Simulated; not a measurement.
System: cubic perovskite SrVO3. Method: PBE (PAW).

Settings: plane-wave cutoff 520 eV, 14×14×14 k mesh, Fermi–Dirac smearing 0.05 eV, no spin polarisation, scalar-relativistic PAW data made under PBE.

The volume scan:

| V (Å³/atom) | E − E_lowest (meV/atom) | P (GPa) |
|---|---|---|
| 10.794 | 26.15 | 12.86 |
| 11.024 | 11.19 | 8.10 |
| 11.254 | 2.70 | 3.83 |
| 11.483 | 0.00 | 0.00 |
| 11.713 | 2.50 | -3.43 |
| 11.943 | 9.67 | -6.51 |
| 12.172 | 21.02 | -9.27 |

Question: Estimate the bulk modulus from the pressures at 11.254 and 11.713 Å³/atom, and compare it with a fit to all energies.

Answer: B = −V dP/dV. Between V = 11.254 and 11.713 Å³/atom, dP/dV = (-3.43 − (3.83))/(11.713 − 11.254) = -15.8 GPa per Å³/atom; at the midpoint 11.483 Å³/atom this gives B ≈ 182 GPa. The third-order Birch–Murnaghan fit gives V0 = 11.484 Å³/atom, B0 = 181 GPa, B′ = 4.4, which lies within 1 % of that estimate.

Measured, for comparison: equilibrium volume per atom 11.34 Å³/atom (temperature not stated, no zero-point or thermal correction; as tabulated in Marks et al. (2021), arXiv:2103.05797). Computed less measured: equilibrium volume per atom +1.2 %.

Note: the relaxation could not lower the start's symmetry, so the cell can be a saddle point above a distorted one.
